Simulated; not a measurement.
## Ladder of methods for the enthalpy of formation of CsCl-type CsBr

Reference value: -2.101 ± 0.004 eV/atom (measured, 298 K, copied from a table, unchecked, not corrected to a static lattice; as tabulated in Wang et al. (2021), doi:10.1038/s41598-021-94550-5).

### Question
Which of these levels comes closest to the reference?
(A) HSE06
(B) LDA
(C) r²SCAN
(D) PBE

### Answer
C, r²SCAN

```
level (code)     value (eV/atom)  difference (eV/atom)
---------------  ---------------  --------------------
LDA              -1.837                +0.264
PBE              -1.769                +0.332
r²SCAN           -2.027                +0.074
HSE06            -1.903                +0.198
```

Of these levels r²SCAN (+0.074 eV/atom) comes nearest. PBE (+0.332 eV/atom) lies farthest from it. Of these only r²SCAN lands within 0.1 eV/atom. All 4 levels lie above the reference.

The measured value isn't corrected to a static lattice, so vibrations enter the comparison.  Density-functional levels without +SOC have no spin–orbit coupling, which shifts binding energies of heavy elements. LDA, PBE, r²SCAN, HSE06: an element's reference phase differs from the standard state of thermochemical tables. HSE06: hybrids on metals are sensitive to the k mesh and can open a false gap. Each level is taken at its own relaxed cell. The program's density-functional and Hartree–Fock values are scalar-relativistic unless marked +SOC, with PAW data made under PBE.

Differences are worked out from the printed values.
